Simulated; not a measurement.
A structure of antipolar orthorhombic HfO2 with two In and one O vacancy, 48 sites off equilibrium:

```
CELL_PARAMETERS angstrom
     10.21160     0.00000     0.00000
      0.00000    10.09349     0.00000
      0.00000     0.00000     5.26872
ATOMIC_POSITIONS crystal
  In 0.38678 0.12337 0.45712
  Hf 0.87483 0.11700 0.46150
  Hf 0.10610 0.87056 0.51208
  Hf 0.62095 0.88076 0.53605
  Hf 0.37706 0.87259 0.98225
  Hf 0.87166 0.88815 0.96671
  In 0.12653 0.12381 0.05390
  Hf 0.62594 0.11372 0.03494
  Hf 0.12626 0.38631 0.53631
  Hf 0.63003 0.38320 0.53720
  Hf 0.37483 0.61019 0.46861
  Hf 0.87078 0.61360 0.46152
  Hf 0.12235 0.61501 0.03162
  Hf 0.62510 0.61293 0.03399
  Hf 0.37769 0.38315 0.95993
  Hf 0.87949 0.38169 0.96258
  O  0.50104 0.47707 0.26273
  O  0.00096 0.48495 0.25438
  O  0.00054 0.52796 0.73469
  O  0.50221 0.51992 0.74185
  O  0.25129 0.52930 0.75854
  O  0.75180 0.52206 0.76038
  O  0.25000 0.47817 0.23236
  O  0.75129 0.47891 0.23827
  O  0.74681 0.02083 0.73802
  O  0.24842 0.97311 0.29402
  O  0.74912 0.97731 0.25833
  O  0.99220 0.97621 0.24741
  O  0.50565 0.97076 0.24022
  O  0.48434 0.01596 0.77117
  O  0.00961 0.01800 0.75515
  O  0.30516 0.29539 0.62663
  O  0.81099 0.29014 0.62816
  O  0.19085 0.70778 0.36204
  O  0.68809 0.71037 0.37363
  O  0.44113 0.70746 0.13332
  O  0.94479 0.71869 0.13216
  O  0.05994 0.30143 0.87535
  O  0.55970 0.28545 0.86463
  O  0.04940 0.21962 0.38656
  O  0.57703 0.21211 0.36467
  O  0.44104 0.78195 0.63535
  O  0.93047 0.78665 0.62782
  O  0.19159 0.80789 0.86115
  O  0.68690 0.78842 0.87877
  O  0.31950 0.20868 0.10617
  O  0.81304 0.20884 0.12130
```

The numbers are results of PBE (plane waves to 420 eV, PAW), not measurements. No spin–orbit coupling. Its k-point mesh 2×2×4, Fermi–Dirac width 0.01 eV.

Question: What forces act on the atoms (eV/Å, in the order given), and what is the pressure?

Answer: 
| atom | Fx | Fy | Fz |
|---|---|---|---|
| In1 | 0.089 | 0.125 | -0.029 |
| Hf2 | -0.053 | -0.005 | 0.040 |
| Hf3 | -0.080 | 0.096 | -0.097 |
| Hf4 | 0.066 | 0.142 | -0.019 |
| Hf5 | 0.104 | 0.057 | 0.148 |
| Hf6 | 0.117 | 0.013 | 0.141 |
| In7 | -0.189 | 0.223 | 0.115 |
| Hf8 | -0.248 | -0.101 | -0.145 |
| Hf9 | -0.253 | -0.095 | -0.139 |
| Hf10 | -0.144 | 0.066 | 0.010 |
| Hf11 | 0.078 | -0.080 | 0.001 |
| Hf12 | 0.085 | -0.139 | -0.054 |
| Hf13 | 0.059 | -0.022 | 0.040 |
| Hf14 | 0.132 | -0.032 | -0.007 |
| Hf15 | -0.149 | 0.026 | 0.152 |
| Hf16 | -0.125 | 0.014 | 0.076 |
| O17 | -0.020 | -0.157 | 0.021 |
| O18 | -0.026 | -0.013 | 0.056 |
| O19 | -0.014 | 0.097 | -0.053 |
| O20 | 0.042 | 0.106 | -0.061 |
| O21 | 0.072 | 0.072 | 0.059 |
| O22 | 0.052 | 0.107 | 0.066 |
| O23 | -0.015 | -0.092 | -0.026 |
| O24 | -0.017 | -0.142 | -0.072 |
| O25 | 0.024 | 0.096 | -0.076 |
| O26 | 0.077 | 0.071 | 0.080 |
| O27 | 0.037 | -0.137 | 0.133 |
| O28 | 0.115 | 0.096 | -0.223 |
| O29 | -0.125 | -0.039 | -0.006 |
| O30 | -0.178 | 0.221 | -0.063 |
| O31 | 0.333 | 0.116 | 0.111 |
| O32 | 0.136 | -0.301 | -0.075 |
| O33 | 0.070 | 0.025 | 0.025 |
| O34 | 0.034 | -0.022 | 0.082 |
| O35 | -0.044 | -0.031 | -0.063 |
| O36 | -0.021 | -0.007 | -0.089 |
| O37 | -0.116 | -0.049 | -0.002 |
| O38 | 0.179 | -0.192 | 0.010 |
| O39 | 0.125 | 0.048 | -0.028 |
| O40 | 0.215 | -0.027 | -0.021 |
| O41 | -0.039 | -0.066 | 0.096 |
| O42 | -0.121 | -0.056 | 0.042 |
| O43 | -0.083 | 0.031 | 0.091 |
| O44 | 0.055 | 0.226 | -0.030 |
| O45 | -0.006 | -0.053 | -0.039 |
| O46 | -0.194 | -0.264 | -0.127 |
| O47 | -0.033 | 0.050 | -0.050 |

Pressure: 2.55 GPa.
